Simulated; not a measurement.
```
CELL_PARAMETERS angstrom
      3.58547     0.00000     0.00000
     -0.06543    19.38581     0.00000
      0.00000     0.00000    16.79090
ATOMIC_POSITIONS crystal
  Mg 0.68027 0.87380 0.43359
  Mg 0.17927 0.84139 0.61469
  Ti 0.67454 0.08921 0.35854
  Ti 0.17715 0.70689 0.45675
  Ti 0.17354 0.05680 0.53964
  Ti 0.67615 0.67448 0.63785
  S  0.17630 0.14302 0.43437
  S  0.67636 0.65804 0.38216
  S  0.67295 0.99316 0.46157
  S  0.17915 0.81803 0.35734
  S  0.67530 0.11061 0.61546
  S  0.17536 0.62563 0.56326
  S  0.17195 0.96075 0.64266
  S  0.67815 0.78562 0.53844
```
Moments meant for the start (each program seeds them in its own way; μB, in the order of the atoms Mg Mg Ti Ti Ti Ti S S S S S S S S): 0.0 0.0 1.0 1.0 1.0 1.0 0.0 0.0 0.0 0.0 0.0 0.0 0.0 0.0.

Method: PBE, PAW files (plane waves; the unnamed code).

The set-up and first iterations of an unnamed-code log for a (101) slab of Mg(TiS2)2 (cut from a parent of space group no. 1; 14 atoms in the cell):

```
WARN dft: RAYON_NUM_THREADS=1 ignored (pool sized by the plan → 1); use --threads N
Pseudopotentials: kind: paw
Pseudopotential: Mg, paw, valence charge 10
Pseudopotential: Ti, paw, valence charge 12
Pseudopotential: S, paw, valence charge 6
Crystal: 14 atoms, lattice volume = 1167.089 Å³
Basis set: ecut = 420 eV, 22645 PW (Γ), exchange–correlation on 48×270×240 points (8 copies of the dense FFT grid, shifted against one another)
Bands: 74, of which v1, the nominal top of the filled ones, is band 58 counted from 1 (57 counted from 0)
Symmetry: 1 space group operations
Space group: P1 (ITA 1), of the structure as read, at distance tolerance 1.1e-4 Å
Magnetic group: BNS 1.1 (UNI 1), of the structure as read, at distance tolerance 1.1e-4 Å
k-points: 4 of 6 (time reversal used)
Initial density: superposition of atomic densities (neutral atoms: chi_scale 0, normalization atom)
Starting moments: Σ|m| = 4 μB on 4 of 14 sites
Initial wavefunctions: pseudopotential atomic-orbital guess
Eigensolver: davidson
Functional: x = pbe(κ = 0.804, μ = 0.2195149727645171), c = pbe(β = 0.06672455060314922)
SCF iter   1: F=—  HF=-21079.785629 eV  |F-HF|=—  |Δ(HF+E_count)|=         —  Δρ=1.69e-2 (↑1.69e-2 ↓1.45e-2)  dr2=3.67e1  dr2_m=3.04e-1  M=3.723 μB ∫|m|=3.906 μB  β_m=0.30  ethr=3.10e-3  ⟨swp⟩=8.9  Hψ=2961  notcnv=0
Mixer restart at iter 1: flushing history
all-band conjugate gradients solve this SCF's bands
preconditioner: auto → LDOS
spin=Collinear: LDOS preconditioning applied to the charge; magnetization (m = ρ↑ − ρ↓) channel mixes plain (no charge-response kernel on spin).
SCF iter   2: F=—  HF=-21074.002907 eV  |F-HF|=—  |Δ(HF+E_count)|=    5.78e0  Δρ=1.07e-2 (↑1.07e-2 ↓9.98e-3)  dr2=1.20e1  dr2_m=3.32e-1  M=3.823 μB ∫|m|=4.155 μB  β_m=0.47  ethr=3.10e-3  ⟨swp⟩=3.0  Hψ=1086  notcnv=0  defer=35
SCF iter   3: F=—  HF=-21072.019006 eV  |F-HF|=—  |Δ(HF+E_count)|=    1.98e0  Δρ=6.27e-3 (↑6.27e-3 ↓5.62e-3)  dr2=2.56e0  dr2_m=1.76e-1  M=4.091 μB ∫|m|=4.663 μB  β_m=0.62  ethr=3.10e-3  ⟨swp⟩=3.2  Hψ=1041  notcnv=0  defer=37
SCF iter   4: F=—  HF=-21072.045783 eV  |F-HF|=—  |Δ(HF+E_count)|=   2.68e-2  Δρ=3.61e-3 (↑3.61e-3 ↓2.38e-3)  dr2=2.22e-1  dr2_m=6.38e-2  M=4.212 μB ∫|m|=4.746 μB  β_m=0.72  ethr=2.21e-3  ⟨swp⟩=2.6  Hψ=770  notcnv=0  defer=43
   [... lines left out ...]
```

**Question.** How does the run end?

**Answer.** The run converged in 26 iterations. Convergence of the loop says nothing yet on basis, mesh or lower states. It ends on: free energy E − TS (on the zero of these files) -21072.0888 eV; Fermi level (on the code's own zero) -1.79 eV; pressure averaged over the cell with its vacuum -1.10 GPa; largest force (vector length) 2.538 eV/Å; size of the cell's spin moment 4.26 μB. The log goes on:

```
   [... lines left out ...]
SCF iter  25: F=—  HF=-21072.088795 eV  |F-HF|=—  |Δ(HF+E_count)|=   1.60e-7  S|Δr|=    0.00e0  Δρ=1.63e-6 (↑1.63e-6 ↓1.10e-6)  dr2=9.31e-8  dr2_m=1.34e-8  M=4.259 μB ∫|m|=4.778 μB  β_m=0.79  ethr=8.62e-11  ⟨swp⟩=16.1  Hψ=2949  notcnv=0
SCF iter  26: F=-21072.088795 eV  HF=-21072.088795 eV  |F-HF|=3.67e-8  |Δ(HF+E_count)|=   3.44e-8  S|Δr|=    0.00e0  Δρ=1.30e-6 (↑1.30e-6 ↓5.97e-7)  dr2=5.24e-8  dr2_m=4.59e-9  M=4.259 μB ∫|m|=4.778 μB  ethr=8.03e-11  ⟨swp⟩=5.0  Hψ=1794  notcnv=0
SCF 1 converged in 26 iterations: F = -21072.088795 eV  dr2 = 5.24e-8
Stability not checked (fill_not_monotonic)
Magnetization: 4.2593 μB (60.1296 up, 55.8704 down)
Absolute magnetization: 4.7775 μB (∫|ρ↑−ρ↓|, with the PAW one-centre terms)
Spin contamination: 0.1062 ħ² per cell (⟨S²⟩ above its minimum at these occupations)
Per-site moments (μB) at R_I (Å): [(0.0025458556063154576, 0.9740862405587444), (0.013550992881664533, 0.9740793727733312), (1.1388748853497916, 1.0030742660061942), (0.13469753395365047, 0.9829246597216811), (0.07621727540826913, [...]
Free energy (F): -21072.088795 eV
Internal energy: -21072.113479 eV  (E = F + TS)
E sigma→0 (E₀):  -21072.097023 eV
Entropy (-TS):   0.024685 eV (1.763 meV/atom)
Fermi energy:    -1.793379 eV
   [... lines left out ...]
  atom  13  S     -0.00344255    -0.21293702    -0.62165561
  atom  14  S     -0.00394707    -1.17174588     0.89317565
--- Stress (GPa, compression-positive) ---
       -1.092677       0.001310       0.001229
        0.001310      -0.927802      -0.055160
        0.001229      -0.055157      -1.285898
  P = ⅓ Tr σ = -1.1021 GPa (-11.021 kbar)
  The stress holds the Pulay correction. Without it, at fixed plane waves, as pw.x and ABINIT print it: P = -1.1066 GPa
```

The starting cell comes from a database of computed structures (which also holds hypothetical and non-ambient phases and stackings), without a prior relaxation at this level. The slab is cut from that crystal, and its faces are unrelaxed. It is no continuous layer: along the second axis, too, the cell is empty between the fractional coordinates 0.143 and 0.626, so that it holds separate ribbons, which run along the short first axis. The magnetic order is the one reached from the typed start; others were not searched systematically. The two faces of this cut differ, and no dipole correction was used. Forces in this geometry exceed 1 eV/Å.

The run was DFT, PBE, plane waves, PAW files. Main settings of its input:

| setting | value |
|---|---|
| basis.ecutwfc | 420 eV |
| kpoints.mp_grid.grid | 6 1 1 |
| hamiltonian.xc | pbe |
| hamiltonian.pseudopotentials | {kind: paw} (the program's default PAW files) |
| magnetization.spin_polarized | true |
| scf.occupations.method | cold |
| scf.occupations.width | 0.136 eV |

These are the values that this program gave, and no reference: magnetic slabs can end in a higher state.

Keys are those of the unnamed code.
